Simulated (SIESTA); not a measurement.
A short convergence ladder for Cr (P4/nmm, 2 atoms in the cell)

```yaml
crystal:
  lattice:
    - [2.87136, 0.00000, 0.00000]
    - [0.00000, 2.87136, 0.00000]
    - [0.00000, 0.00000, 2.87136]
  atoms:
    - { symbol: Cr, position: [0.00000, 0.00000, 0.01741], spin: 1.5 }
    - { symbol: Cr, position: [0.50000, 0.50000, 0.50000], spin: -1.5 }
```
(The spins are starting values, not results.)

Base method: SIESTA with GGA PBE, numerical atomic orbitals DZP, PseudoDojo PBE standard norm-conserving potentials (rewritten from UPF to PSML).

Base settings: XC.functional = GGA; XC.authors = PBE; potentials = PseudoDojo PBE standard; PAO.BasisSize = DZP; PAO.EnergyShift = 0.01 Ry; MeshCutoff = 350 Ry; kgrid.MonkhorstPack = 5 5 5; OccupationFunction = FD; ElectronicTemperature = 100 meV; Spin = polarized.

Core times come from one kind of shared machine, to one figure; runs under 30 s give none.

**The k-point mesh**

Only quantities that move along the ladder and can be compared are tabulated.

The magnetic state is not the same in all runs (site moments differ, or a search went on to a lower state), so steps between rows are not convergence errors alone.

| kgrid.MonkhorstPack | free energy less the last step's (meV/atom) | pressure (GPa) | largest difference of a force vector from the last step's (eV/Å) | core time / last (rough) |
|---|---|---|---|---|
| 2 2 2 | 728.71 | -8.64 | 0.133 | 0.2 |
| 4 4 4 | -16.84 | -3.64 | 0.070 | 0.4 |
| 5 5 5 | 1.66 | 1.76 | 0.018 | 0.4 |
| 6 6 6 | -0.50 | -0.22 | 0.028 | 0.3 |
| 8 8 8 | 0.00 | 0.52 | 0.000 | 1 |

Coarsest kgrid.MonkhorstPack that holds the forces within 0.02 eV/Å: not settled: the last two steps still differ by 0.028 eV/Å, over half the tolerance, so the ladder does not show it.

Coarsest kgrid.MonkhorstPack that holds the pressure within 1 GPa: not settled: the last two steps still differ by 0.74 GPa, over half the tolerance, so the ladder does not show it.

Coarsest kgrid.MonkhorstPack that holds the free energy within 1 meV/atom of the last step, with all finer ones: 6 6 6, at about 0.3 of the last step's time; the step before is off by 1.7 meV/atom.

On the base run: the starting cell has typed, rounded lattice constants, without a prior relaxation at this level. Its lattice was rescaled by up to half a per cent. One atom was moved a little off its site on purpose. The magnetic order is the one reached from the typed start; others were not searched systematically. Values carry the incompleteness of an atom-centred basis. Without a gap this mesh is coarse (it stands for a supercell whose shortest vector is 14 Å).
